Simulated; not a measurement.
Consider BeTe in the zinc blende structure (space group F-43m, No. 216; a = 5.6046 Å). Axes: x, y, z lie along the cube axes.

Method: PBEsol (PAW; 420 eV plane waves; scalar-relativistic without spin-orbit coupling).

Base values:

Shortest interatomic distance: 4.586 bohr

Now apply this change: a free-standing slab of 1 layer (2 atoms, 2 a layer) is cut normal to [110], with 15 Å of vacuum and the in-plane cell held at bulk.

Q: Predict the new shortest interatomic distance and gap character.

A: The shortest interatomic distance falls by 0.4256 bohr, from 4.586 bohr to 4.161 bohr; the gap character comes out as direct at U.

Spin-orbit coupling, missing from the scalar runs, can matter with Te. No phonon test of stability was made. k-point labels follow each cell's own Brillouin zone.
